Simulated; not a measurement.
# A computed series for Tl: pressure series

Take Tl in the hcp (Mg type) structure (space group P6_3/mmc, No. 194) as the base.

```
CELL_PARAMETERS angstrom
      3.45826     0.00000     0.00000
     -1.72913     2.99494     0.00000
      0.00000     0.00000     5.52340
ATOMIC_POSITIONS crystal
  Tl 0.66667 0.33333 0.75000
  Tl 0.33333 0.66667 0.25000
```

Cell and atoms are relaxed at each pressure.

All numbers come from PBEsol, no spin-orbit coupling.

| P (GPa) | V (Å³/atom) |
|---|---|
| -2.01 | 30.491 |
| -0.99 | 29.391 |
| 0.90 | 27.886 |
| 2.09 | 27.147 |
| 4.50 | 25.950 |
| 9.00 | 24.335 |
| 15.00 | 22.833 |
| 22.50 | 21.496 |
| 29.99 | 20.493 |

Task: Fit a third-order Birch–Murnaghan equation of state.

Result: Least squares on P(V) = (3B₀/2)[(V₀/V)^(7/3) − (V₀/V)^(5/3)]·[1 + (3/4)(B₀′ − 4)((V₀/V)^(2/3) − 1)] gives V₀ = 28.54 Å³/atom, B₀ = 36 GPa and B₀′ = 5.5.

Load acts through the strain it causes; cell and atoms are relaxed under it. Whether these cells are dynamically stable was not tested. No other phases were tried under pressure.
